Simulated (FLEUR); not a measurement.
Input and output of a self-consistent single point for RbCl (Fm-3m, 2 atoms in the cell) (FLEUR).

Level of theory: PBEsol, all-electron FLAPW (FLEUR), scalar-relativistic valence in FLEUR.

```yaml
crystal:
  lattice:
    - [0.00000, 3.22764, 3.22764]
    - [3.22764, 0.00000, 3.22764]
    - [3.22764, 3.22764, 0.00000]
  atoms:
    - { symbol: Rb, position: [0.00000, 0.00000, 0.00000] }
    - { symbol: Cl, position: [0.50000, 0.50000, 0.50000] }
```

Reference input (self-consistent single point, DFT, PBE, all-electron FLAPW (FLEUR), scalar-relativistic valence): Kmax = 4 1/bohr; GmaxXC = 20 1/bohr; xcFunctional = pbe; jspins = 1; l_soc = F; mode = hist; fermiSmearingEnergy = 0.00036749 Htr; mesh (inpgen div1-3) = 9 9 9; inpgen gamma flag = false; Gmax = 20 1/bohr; numbands = 0; maxIterBroyd = 15. This run's input differs from it in these lines:

```diff
@@ -14,2 +14,3 @@
 &comp jspins=1 /
+&exco xctyp='PBEs' /
 &kpt div1=9 div2=9 div3=9 /
@@ -26,3 +27,3 @@
       <coreElectrons ctail="T" frcor="F" kcrel="0" coretail_lmax="0"/>
-      <xcFunctional name="pbe" relativisticCorrections="F"/>
+      <xcFunctional name="PBEs" relativisticCorrections="F"/>
       <magnetism jspins="1"/>
```

Output (repeated stretches shortened):

```
 Iteration:     1   Distance:       4.32872120 me/bohr^3
 Iteration:     2   Distance:       3.81403447 me/bohr^3
 Iteration:     3   Distance:       1.51265563 me/bohr^3
 Iteration:     4   Distance:       1.03789072 me/bohr^3
 Iteration:     5   Distance:       0.38837909 me/bohr^3
   [... 6 lines left out ...]
 Iteration:    12   Distance:       0.00017888 me/bohr^3
 Iteration:    13   Distance:       0.00003344 me/bohr^3
 Iteration:    14   Distance:       0.00003479 me/bohr^3
 Iteration:    15   Distance:       0.00000402 me/bohr^3
 Run finished successfully
 Stop message:
   Structural relaxation: Done

[file out, last iteration]
             iter=     16
[...]
          total density-effective poten   -5.5345152465E+03
          total charge density-energy d   -1.2654848106E+02
 Updated energy parameters for spin:           1
[...]
 fermi energy and band-weighting factors:

[...]
FERMIE:
          first approx. to ef    (T=0)  :   0.019027 htr   (energy of the highest occ. eigenvalue)
          number of occ. states  (T=0)  :        280
          first approx. to seigv (T=0)  :  -4.140291 htr
          sum of weights of occ. states :   8.000000
          sum of semicore charge        :   0.000000 e
FERHIS:  Fermi-Energy by histogram:
          bandgap                     :   0.184530 htr
   [... lines left out ...]
          charge neutrality (T=0)     :   0.000000    (zero if the highest occ. eigenvalue is "entirely" occupied)
 Direct bandgap for spin            1 :   0.18452997759073320       Htr
 ---->    free energy=                     -3440.5895488369 htr
   [... lines left out ...]
      extrapolation for T->0
 ---->    total electron energy=           -3440.5895488369 htr
 ***** TOTAL FORCES ON ATOMS *****
 TOTAL FORCE FOR ATOM TYPE=  1  X=  0.000   Y=  0.000   Z=  0.000
                       FX_TOT= 0.000000 FY_TOT= 0.000000 FZ_TOT= 0.000000
 TOTAL FORCE FOR ATOM TYPE=  2  X=  6.099   Y=  6.099   Z=  6.099
                       FX_TOT= 0.000000 FY_TOT= 0.000000 FZ_TOT= 0.000000
 Structural relaxation: Done
```

The run converged in 15 iterations. FLEUR gives forces in its relaxation mode, with a further iteration, so its stop message speaks of a relaxation. Against the reference run the gap on the mesh goes from 5.194 to 5.021 eV.

The starting cell comes from a database of computed structures (which also holds hypothetical and non-ambient phases and stackings), without a prior relaxation at this level. Its lattice was rescaled by a random factor within 2.5 % of one. Values depend on the basis (sphere radii, cutoffs, local orbitals), which need not be converged.

Cost on one core of a shared machine: roughly 40 s.
